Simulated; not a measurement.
A structure of Co 15R (hcchc) (a stacking that need not occur in nature; started ferromagnetic) off equilibrium:

```
CELL_PARAMETERS angstrom
      2.49060     0.00000     0.00000
     -1.24530     2.15692     0.00000
      0.00000     0.00000    30.50352
ATOMIC_POSITIONS crystal
  Co 0.00000 0.00000 0.00000
  Co 0.66667 0.33333 0.06667
  Co 0.33333 0.66667 0.13333
  Co 0.00000 0.00000 0.20000
  Co 0.33333 0.66667 0.26667
  Co 0.66667 0.33333 0.33333
  Co 0.33333 0.66667 0.40000
  Co 0.00000 0.00000 0.46667
  Co 0.66667 0.33333 0.53333
  Co 0.00000 0.00000 0.60000
  Co 0.33333 0.66667 0.66667
  Co 0.00000 0.00000 0.73333
  Co 0.66667 0.33333 0.80000
  Co 0.33333 0.66667 0.86667
  Co 0.66667 0.33333 0.93333
```
Starting moments (μB, in the order of the record's atoms Co Co Co Co Co Co Co Co Co Co Co Co Co Co Co): 1.7 1.7 1.7 1.7 1.7 1.7 1.7 1.7 1.7 1.7 1.7 1.7 1.7 1.7 1.7.

The numbers are results of PBE (plane waves to 420 eV, PAW), not measurements. Spin–orbit coupling is left out. Its k-point mesh 27×27×3, Fermi–Dirac width 0.1 eV.

Question: What forces act on the atoms (eV/Å, in the order given), and what is the pressure?

Answer: 
```json
[
 {"atom": "Co1", "Fx": "0.000", "Fy": "0.000", "Fz": "-0.004"},
 {"atom": "Co2", "Fx": "0.000", "Fy": "0.000", "Fz": "-0.056"},
 {"atom": "Co3", "Fx": "0.000", "Fy": "0.000", "Fz": "0.056"},
 {"atom": "Co4", "Fx": "0.000", "Fy": "0.000", "Fz": "0.004"},
 {"atom": "Co5", "Fx": "0.000", "Fy": "0.000", "Fz": "0.000"},
 {"atom": "Co6", "Fx": "0.000", "Fy": "0.000", "Fz": "-0.004"},
 {"atom": "Co7", "Fx": "0.000", "Fy": "0.000", "Fz": "-0.056"},
 {"atom": "Co8", "Fx": "0.000", "Fy": "0.000", "Fz": "0.056"},
 {"atom": "Co9", "Fx": "0.000", "Fy": "0.000", "Fz": "0.004"},
 {"atom": "Co10", "Fx": "0.000", "Fy": "0.000", "Fz": "0.000"},
 {"atom": "Co11", "Fx": "0.000", "Fy": "0.000", "Fz": "-0.004"},
 {"atom": "Co12", "Fx": "0.000", "Fy": "0.000", "Fz": "-0.056"},
 {"atom": "Co13", "Fx": "0.000", "Fy": "0.000", "Fz": "0.056"},
 {"atom": "Co14", "Fx": "0.000", "Fy": "0.000", "Fz": "0.004"},
 {"atom": "Co15", "Fx": "0.000", "Fy": "0.000", "Fz": "0.000"}
]
```

Pressure: -0.43 GPa.
